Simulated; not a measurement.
Start from CeO₂ in the fluorite structure (space group Fm-3m, No. 225; a = 5.4645 Å). Axes: x, y, z lie along the cube axes.

The values are results of PBE (plane waves to 420 eV, PAW, no spin-orbit coupling), earlier PAW set, not measurements.

For the base:

- Shortest interatomic distance = 2.366 Å

The change: a free-standing slab of 6 layers (18 atoms, 3 a layer) is cut normal to [111], with 15 Å of vacuum and the in-plane cell held at bulk.

Question: Predict the new shortest interatomic distance, change of the spacing d23 from its bulk value of 0.789 Å and gap character.

Answer: The shortest interatomic distance shrinks by 0.038 Å (2.366 Å → 2.328 Å); the change of the spacing d23 from its bulk value of 0.789 Å comes out as +0.6 %; the gap character comes out as indirect, k = (0, 0.300, 0) in the run's primitive reciprocal basis → M.

Whether these cells are dynamically stable was not tested. Starting moments died away, wholly or in part, for the base; another magnetic solution may exist. All final runs are without spin polarisation. k-point labels follow each cell's own Brillouin zone.

The program is a first-principles code.
